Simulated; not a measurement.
V_B+O_N+O_N in zinc-blende BN (the name describes the start): one set of geometries, relaxed with PBE, evaluated (PAW, plane waves to 420 eV, 500 eV under r2SCAN) with PBE, r2SCAN.

Cell and caveats: 64-site cell; 2×2×2 shifted k-points; start: the B site; N 1.57 Å away; N 1.57 Å away; charged states image-corrected; energies good to tenths of an eV; relaxed from one start, so a lower configuration may exist; flagged in the runs: a doubtful potential alignment, a strain field that reaches the edge of the cell.

| quantity | PBE | r2SCAN |
|---|---|---|
| host gap (eV) | 4.46 | [?] |
| ε(+1/0) above the VBM (eV) | 0.17 | [?] |
| ε(0/−1) above the VBM (eV) | 1.64 | [?] |
| largest moment on one atom at charge +1 (μB) | 0.35 | [?] |
| neutral formation energy against alpha boron, N2 molecule in a box, O2 molecule in a box (eV) | 0.77 | [?] |
| largest moment on one atom at charge 0 (μB) | 0.23 | [?] |
| largest moment on one atom at charge −1 (μB) | 0.00 | [?] |

### Question
Given the lower rungs, what does r2SCAN give?

### Answer

- host gap (eV), r2SCAN: 4.99
- ε(+1/0) above the VBM (eV), r2SCAN: 0.42
- ε(0/−1) above the VBM (eV), r2SCAN: 1.72
- largest moment on one atom at charge +1 (μB), r2SCAN: 0.43
- neutral formation energy against alpha boron, N2 molecule in a box, O2 molecule in a box (eV), r2SCAN: 0.83
- largest moment on one atom at charge 0 (μB), r2SCAN: 0.25
- largest moment on one atom at charge −1 (μB), r2SCAN: 0.00

The program is an electronic-structure code.
